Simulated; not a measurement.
# A computed series for ZrGe: response to strain

The parent structure is ZrGe (space group Pnma, No. 62; a cell from a computed database, its experimental status unchecked).

```yaml
crystal:
  lattice:
    - [7.10874, 0.00000, 0.00000]
    - [0.00000, 3.94071, 0.00000]
    - [0.00000, 0.00000, 5.42552]
  atoms:
    - { symbol: Zr, position: [0.17747, 0.25000, 0.63241] }
    - { symbol: Zr, position: [0.82253, 0.75000, 0.36759] }
    - { symbol: Zr, position: [0.32253, 0.75000, 0.13241] }
    - { symbol: Zr, position: [0.67747, 0.25000, 0.86759] }
    - { symbol: Ge, position: [0.04768, 0.25000, 0.15405] }
    - { symbol: Ge, position: [0.95232, 0.75000, 0.84595] }
    - { symbol: Ge, position: [0.45232, 0.75000, 0.65405] }
    - { symbol: Ge, position: [0.54768, 0.25000, 0.34595] }
```

Cartesian axes are those of the cell as printed.

Strains are applied to the cell and any free atomic positions relax; under biaxial strain the out-of-plane vector relaxes too; under stress the whole cell relaxes.

All numbers come from PBE, spin-orbit coupling left out, earlier PAW set.

Notes on the quantities. pressure: mean of the normal stresses, compression positive.

| change | space group | pressure | volume per atom |
|---|---|---|---|
| base | Pnma (No. 62) | 0.0 GPa | 19.00 Å³ |
| biaxial strain −1.40 %, plane normal [001], relaxed out of plane | Pnma (No. 62) | 2.6 GPa | 18.61 Å³ |
| biaxial strain −0.86 %, plane normal [001], relaxed out of plane | Pnma (No. 62) | 1.6 GPa | 18.76 Å³ |
| biaxial strain −0.76 %, plane normal [001], relaxed out of plane | Pnma (No. 62) | 1.4 GPa | 18.79 Å³ |
| biaxial strain +1.46 %, plane normal [001], relaxed out of plane | Pnma (No. 62) | -2.3 GPa | 19.40 Å³ |
| uniaxial strain ε_xx = −0.58 % | Pnma (No. 62) | 0.7 GPa | 18.89 Å³ |
| uniaxial strain ε_xx = +0.63 % | Pnma (No. 62) | -0.8 GPa | 19.12 Å³ |
| uniaxial stress, 0.5 GPa compression along z | Pnma (No. 62) | – | 18.98 Å³ |
| uniaxial stress, 1 GPa compression along z | Pnma (No. 62) | – | 18.95 Å³ |
| tensor shear ε_yz = +1.80 % | P2_1/c (No. 14) | 0.2 GPa | 18.99 Å³ |

Without a gap, meshes like the base's 7×12×9 leave anisotropic stresses uncertain by several tenths of a GPa, and small strain energies with them. Stability under load was not tested beyond the relaxation. The final runs are not spin-polarised.
